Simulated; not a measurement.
Density of states of Mg$_{2}$Si (Fm-3m) above the conduction band minimum, the program with r2SCAN with spin-orbit coupling, rigid bands; cell volume 63.6 Å³.

```tsv
energy from edge (eV)	10⁻³ states/eV/cell
0.006	16.3
0.031	36.8
0.056	52.1
0.081	67.9
0.106	84.6
0.131	102
0.156	122
0.181	142
0.206	163
0.231	184
0.256	204
0.281	222
0.319	251
0.344	298
0.369	331
0.394	359
0.419	386
0.444	409
0.469	432
0.494	453
0.519	476
0.544	494
0.569	514
0.594	534
```

Task: What effective density of states at 300 K does this give (∫ g(E) exp(−E/k_BT) dE, both spins, divided by the cell's size)?

Result: 1.3e19 cm⁻³, a density-of-states mass of 0.64 mₑ, valleys and band degeneracy included.

Geometry: cell and atoms relaxed with r2SCAN.
